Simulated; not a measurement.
Input and output of a self-consistent single point for the (110) slab of ScAl3 (cut from a parent of space group no. 221; 8 atoms in the cell).

Method: PBE, PAW files (plane waves).

```
CELL_PARAMETERS angstrom
      4.08781     0.00000     0.00000
      0.00000     5.78104     0.00000
      0.00000     0.00000    18.33580
ATOMIC_POSITIONS crystal
  Sc 0.00502 0.61727 0.45971
  Sc 0.00305 0.12686 0.61778
  Al 0.49695 0.86620 0.38082
  Al 0.49322 0.37882 0.37978
  Al 0.00049 0.12161 0.46254
  Al 0.50680 0.38530 0.53864
  Al 0.50182 0.87933 0.54278
  Al 0.99264 0.62461 0.61795
```

Reference input (self-consistent single point, DFT, PBE, plane waves, PAW files): basis.ecutwfc = 420 eV; kpoints.mp_grid.grid = 7 5 1; hamiltonian.xc = pbe; hamiltonian.pseudopotentials = {kind: paw} (the program's default PAW files); scf.occupations.method = fermi_dirac; scf.occupations.width = 0.1 eV; efield.axis = 3; efield.dipole_correction = true. This run's input differs from it in these lines:

Input:
```diff
@@ -25,3 +25,3 @@
 scf:
-  occupations: { method: fermi_dirac, width: 0.1 }
+  occupations: { method: methfessel_paxton, width: 0.1 }
 output:
```

The program printed (abridged):

```
SCF iter   1: F=—  HF=-7498.688869 eV  |F-HF|=—  |Δ(HF+E_count)|=         —  Δρ=2.30e-2  dr2=1.78e1  ethr=3.10e-3  p=0.000 e·Å  D=1.20e-7 V/Å  ΔV_dip=-0.00 eV  dr2_dipole=3.27e-2  V_vac-E_F(+/−)=6.79/6.79 eV  ⟨swp⟩=8.4  Hψ=2905  notcnv=0
all-band conjugate gradients solve this SCF's bands
efield: sawtooth ramp at fractional position 0.9489 (placed from the atoms, in the widest stretch of the axis that holds none …
   [... lines left out ...]
SCF iter   9: F=—  HF=-7495.698491 eV  |F-HF|=—  |Δ(HF+E_count)|=   2.61e-7  S|Δr|=    0.00e0  Δρ=6.48e-6  dr2=4.55e-7  ethr=2.10e-8  p=0.047 e·Å  D=1.96e-2 V/Å  ΔV_dip=-0.36 eV  dr2_dipole=7.51e-8  V_vac-E_F(+/−)=3.72/4.08 eV  ⟨swp⟩=2.0  Hψ=660  [...]
SCF iter  10: F=-7495.698491 eV  HF=-7495.698491 eV  |F-HF|=1.80e-8  |Δ(HF+E_count)|=   9.64e-8  S|Δr|=    0.00e0  Δρ=2.52e-6  dr2=5.40e-8  ethr=2.50e-10  p=0.047 e·Å  D=1.95e-2 V/Å  ΔV_dip=-0.36 eV  dr2_dipole=5.73e-9  V_vac-E_F(+/−)=3.72/4.08 eV  [...]
SCF 1 converged in 10 iterations: F = -7495.698491 eV  dr2 = 5.40e-8
Stability not checked (fill_not_monotonic)
Free energy (F): -7495.698491 eV
Internal energy: -7495.691563 eV  (E = F + TS)
E sigma→0 (E₀):  -7495.696759 eV
Entropy (-TS):   -0.006928 eV (-0.866 meV/atom)
Fermi energy:    0.263240 eV
Dipole field:    D = 0.019473 V/Å  (p = 0.046630 e·Å, saw-weighted, corrected)
Work function:   Φ+ = 3.7220 eV   Φ− = 4.0792 eV
Levels:          The Fermi level and band energies are counted from a zero that moves with the ramp; work functions are not
--- Forces (eV/Å), atoms counted from 1 ---
  atom   1  Sc    -0.17103571     0.45553829     0.00629049
  atom   2  Sc     0.01062198     0.12148287     0.22292581
  atom   3  Al     0.07324660     0.67606795     0.36759420
  atom   4  Al     0.12696700    -0.73767450     0.30528332
  atom   5  Al     0.00310183    -0.07196668    -1.10616270
  atom   6  Al    -0.13445800    -0.32367421     0.28343562
  atom   7  Al    -0.00200776    -0.18351152    -0.13270502
  atom   8  Al     0.09355883     0.06371787     0.05341731
```

The run converged in 10 iterations. Against the reference run the free energy rises by 10.7 meV/atom and the largest force goes from 1.082 to 1.109 eV/Å.

The starting cell comes from a database of computed structures (which also holds hypothetical and non-ambient phases and stackings), without a prior relaxation at this level. The slab is cut from that crystal, and its faces are unrelaxed. Its atoms were displaced at random. Forces in this geometry exceed 1 eV/Å.
